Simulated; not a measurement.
**How far to go with the plane-wave cutoff: KNbO3 (P4mm, 5 atoms in the cell)**

```
KNbO3
1.0
    4.03303     0.00000     0.00000
    0.00000     4.03303     0.00000
    0.00000     0.00000     4.13084
K Nb O
1 1 3
Direct
  0.50000   0.50000   0.51205
  0.00000   0.00000   0.01492
  0.50000   0.00000   0.97414
  0.00000   0.50000   0.97414
  0.00000   0.00000   0.47165
```

Computed with PBE (plane waves, PAW).

Base settings: basis.ecutwfc = 420 eV; kpoints.mp_grid.grid = 6 6 6; hamiltonian.xc = pbe; hamiltonian.pseudopotentials = {kind: paw} (the program's default PAW files); scf.occupations.method = fermi_dirac; scf.occupations.width = 0.01 eV.

The second cell is the first with its lattice scaled by 0.98.

The mesh stays at the base's, so the ladder's end is converged at best in this setting alone.

The first pressure column holds the program's estimate of the finite-basis (Pulay) stress, which hides part of the cutoff error; the other is without it.

Only quantities that move along the ladder and can be compared are tabulated.

The count of work is k-points × plane waves × bands × iterations; it is no time. 

The starting cell comes from a database of computed structures (which also holds hypothetical and non-ambient phases and stackings), without a prior relaxation at this level. Its lattice was rescaled by up to half a per cent. One atom was moved a little off its site on purpose.

| basis.ecutwfc | free energy less the last step's (meV/atom) | energy of the compressed cell less the first (meV/atom) | pressure (GPa) | pressure without the Pulay estimate (GPa) | largest difference of a force vector from the last step's (eV/Å) | count of work / last |
|---|---|---|---|---|---|---|
| 145 eV | 17248.90 | 92.21 | 28.20 | -438.53 | 2.462 | 0.088 |
| 170 eV | 9292.68 | 170.97 | 23.41 | -297.42 | 3.344 | 0.11 |
| 190 eV | 5592.08 | 16.91 | 6.15 | -211.90 | 2.261 | 0.12 |
| 210 eV | 3311.27 | 45.11 | -2.20 | -146.29 | 1.266 | 0.12 |
| 230 eV | 1955.05 | 22.53 | -5.11 | -99.36 | 0.552 | 0.13 |
| 250 eV | 1154.39 | -3.56 | -6.27 | -66.98 | 0.085 | 0.16 |
| 295 eV | 335.02 | 7.32 | -3.33 | -26.41 | 0.178 | 0.15 |
| 335 eV | 95.28 | 11.81 | -2.61 | -11.08 | 0.044 | 0.19 |
| 380 eV | 19.17 | 12.24 | -2.72 | -4.90 | 0.004 | 0.24 |
| 420 eV | 4.10 | 12.21 | -2.74 | -3.25 | 0.001 | 0.27 |
| 460 eV | 1.29 | 12.24 | -2.73 | -2.80 | 0.001 | 0.30 |
| 505 eV | 0.98 | 12.24 | -2.72 | -2.73 | 0.001 | 0.36 |
| 565 eV | 0.79 | 12.22 | -2.73 | -2.75 | 0.000 | 0.42 |
| 630 eV | 0.54 | 12.21 | -2.73 | -2.74 | 0.000 | 0.49 |
| 735 eV | 0.44 | 12.20 | -2.73 | -2.74 | 0.000 | 0.62 |
| 840 eV | 0.26 | 12.20 | -2.73 | -2.75 | 0.000 | 0.76 |
| 1010 eV | 0.00 | 12.18 | -2.74 | -2.74 | 0.000 | 1.0 |

Coarsest basis.ecutwfc that holds the free energy within 5 meV/atom of the last step, with all finer ones: 420 eV, at 0.27 of the last step's count of work; the step before is off by 19 meV/atom.

Coarsest basis.ecutwfc that holds the pressure within 1 GPa of the last step, with all finer ones: 295 eV, at 0.15 of the last step's count of work; the step before is off by 3.5 GPa.

Coarsest basis.ecutwfc that holds the energy of the compressed cell less the first within 1 meV/atom of the last step, with all finer ones: 335 eV, at 0.19 of the last step's count of work; the step before is off by 4.9 meV/atom.

The energy difference between the two cells stays within 1 meV/atom of the last step's from 335 eV on, the total only from 505 eV on: much of the error is common to both cells and cancels.

At the lowest cutoff the pressure without the Pulay estimate lies 436 GPa under the last step's, the usual sign of Pulay stress in an incomplete plane-wave basis.

Keys are those of the program.
